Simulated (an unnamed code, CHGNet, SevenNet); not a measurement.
Equilibrium volume per atom of MgSe (P6₃mc, No. 186; start mp-1018040; another space group than a measured phase of this formula) at several levels of theory

No measured value is used here.

| level (code) | value (Å³/atom) |
|---|---|
| CHGNet 0.3.0 (CHGNet) | ___ |
| SevenNet-0 (SevenNet) | 27.02 |
| SevenNet-l3i5 (SevenNet) | 27.01 |
| LDA (unnamed code) | 25.30 |
| PBE (unnamed code) | 26.93 |
| PBEsol (unnamed code) | 26.15 |
| PBE-D3(BJ) (unnamed code) | ___ |
| PBE-D4 (unnamed code) | 26.03 |

### Question
Complete the blanks.

### Answer

- CHGNet 0.3.0 (CHGNet), value (Å³/atom): 27.24
- PBE-D3(BJ) (unnamed code), value (Å³/atom): 25.86

CHGNet 0.3.0, SevenNet-0, SevenNet-l3i5, LDA, PBE, PBEsol, PBE-D3(BJ), PBE-D4: the relaxation could not lower the start's symmetry, so the cell can be a saddle point above a distorted one. The unnamed code's density-functional and Hartree–Fock values are scalar-relativistic unless marked +SOC, with PAW data made under PBE.

Machine-learned potentials (CHGNet 0.3.0, SevenNet-0, SevenNet-l3i5) are trained on DFT data, which may include these solids.

A start named mp-… is a Materials Project structure, which can be a computed phase never made.
